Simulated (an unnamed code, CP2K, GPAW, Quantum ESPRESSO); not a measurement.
Code comparison for CoP (P1, 8 atoms in the cell)

Self-consistent single point.

```xyz
8
Lattice="5.0258 0.0000 0.0000 0.0000 3.2487 0.0000 0.0000 0.0000 5.5026" Properties=species:S:1:pos:R:3 pbc="T T T"
Co     2.5048     0.8011     3.8629
Co     2.5324     2.4496     1.6474
Co     0.0007     2.4539     1.0895
Co     5.0120     0.8427     4.4494
P      3.4724     0.7905     0.4585
P      1.5453     2.4299     5.0437
P      4.0811     2.4138     3.1681
P      0.9544     0.8134     2.2910
```

Shared settings, as the unnamed code writes them: kpoints.mp_grid.grid = 4 5 3; scf.occupations.method = fermi_dirac; scf.occupations.width = 0.1 eV. Potentials and cutoffs stand in the table.

```csv
code,model,pressure (GPa),largest force (eV/Å),cutoff
unnamed code,"PBEsol, PAW files made with PBE",-2.50,0.684,default
Quantum ESPRESSO,"PBEsol, PSlibrary ultrasoft (PBE) pseudopotentials",-2.04,0.714,50 Ry
CP2K,"PBEsol, GPW, DZVP-MOLOPT-SR-GTH basis, GTH-PBE potentials (GTH_POTENTIALS)",-1.15,–,grid 600 Ry
GPAW,"PBEsol, GPAW PAW datasets PBEsol (made by gpaw-setup)",-0.60,0.722,800 eV
```

Size of the force on each atom (eV/Å): Sizes of forces hide their directions.

| code | Co1 | Co2 | Co3 | Co4 | P5 | P6 | P7 | P8 |
|---|---|---|---|---|---|---|---|---|
| unnamed code | 0.493 | 0.550 | 0.209 | 0.587 | 0.382 | 0.086 | 0.684 | 0.309 |
| Quantum ESPRESSO | 0.529 | 0.593 | 0.222 | 0.602 | 0.397 | 0.087 | 0.714 | 0.311 |
| GPAW | 0.527 | 0.603 | 0.217 | 0.618 | 0.399 | 0.085 | 0.722 | 0.307 |

A dash marks a value that a program does not give, or that is left out as unsure.

On the unnamed code's run: spin polarisation is off, so a magnetic state, if there is one, cannot be reached.

The spread over the programs that give each value: pressure within 1.90 GPa; largest force within 0.038 eV/Å.

CP2K uses small atom-centred bases, whose incompleteness enters pressures, forces and empty levels differently from a plane-wave cutoff. The unnamed code's pressure is given at a fixed set of plane waves, as the other plane-wave codes print theirs; with its correction for the finite basis it is -2.41 GPa. In the pressure, GPAW (by 1.44) lies more than 1 GPa from the median of the plane-wave programs.

The shared mesh is coarse (it stands for a supercell whose shortest vector is 16 Å), so the values are not converged in it.

The starting cell comes from a database of computed structures (which also holds hypothetical and non-ambient phases and stackings), without a prior relaxation at this level. Its atoms were displaced at random from the sites of space group no. 62.

Keys are those of the unnamed code.
